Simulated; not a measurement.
For B2O3 (P3₁21, No. 152), PBE-D4 (PAW) gives:

```
Item                             Result
------------------------------  -------
equilibrium lattice constant a  4.364 Å
c axis length                   8.437 Å
```

Q: What does r²SCAN+rVV10 (PAW) give for the same quantities?

A: 
- lattice constant a: 4.324 Å (falls by 0.9 %)
- lattice parameter c: 8.222 Å (drops by 2.5 %)

Changes are worked out from the printed values.

Unless a cell is named, each level is at its own relaxed cell (PBE-D4 9.28, r²SCAN+rVV10 8.88 Å³/atom).

The program's density-functional and Hartree–Fock values are scalar-relativistic unless marked +SOC, with PAW data made under PBE.
